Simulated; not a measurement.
Starting structure for N on the 1x1 (111) surface of fcc Cu, one in a 2x2 cell, started at the site 'bridge Cu-Cu (span 2.6 Å)'.

```
CELL_PARAMETERS angstrom
      5.13360     0.00000     0.00000
     -2.56680     4.44582     0.00000
      0.00000     0.00000    25.50000
ATOMIC_POSITIONS crystal
  Cu 0.16667 0.33333 0.37817
  Cu 0.16667 0.83333 0.37817
  Cu 0.66667 0.33333 0.37817
  Cu 0.66667 0.83333 0.37817
  Cu 0.33333 0.16667 0.45940
  Cu 0.33333 0.66667 0.45940
  Cu 0.83333 0.16667 0.45940
  Cu 0.83333 0.66667 0.45940
  Cu 0.00000 0.00000 0.54060
  Cu 0.00000 0.50000 0.54060
  Cu 0.50000 0.00000 0.54060
  Cu 0.50000 0.50000 0.54060
  Cu 0.16667 0.33333 0.62183
  Cu 0.16667 0.83333 0.62183
  Cu 0.66667 0.33333 0.62183
  Cu 0.66667 0.83333 0.62183
  N  0.16667 0.08333 0.68614
```

All values below come from PBE (plane waves to 420 eV, PAW).

Model: 17-atom slab, 6.2 Å thick at the start under the adsorbate (thin: gaps and levels are the slab's own), 6x6x1 mesh, Fermi-Dirac 0.1 eV, dipole correction, 8 atoms held, the rest relaxed; held to the start's symmetry, so lower structures may exist; spin-polarised, no spin-orbit, no U, no dispersion correction. Held atoms (counted from 1): 1, 2, 3, 4, 5, 6, 7, 8.

Task: Which atoms move most when this structure relaxes, how far, and what energy is gained?

Result: the energy falls by 1.66 eV. At the end it is bonded to 3 Cu. In PBE it is, or lies within 0.03 eV of, the lowest of the starts that converged. Moves over a fifth of the largest (Å, atoms counted from 1):

```csv
atom,Δx,Δy,Δz
N17,0.63,0.36,-0.58
```

Path of the relaxation:

```tsv
step	E − E_final (eV)	largest force component (eV/Å)
1	1.656	3.524
2	1.005	2.907
3	0.590	0.808
4	0.390	0.615
5	0.199	0.525
6	0.053	0.386
7	0.000	0.022
8	0.000	0.022
```
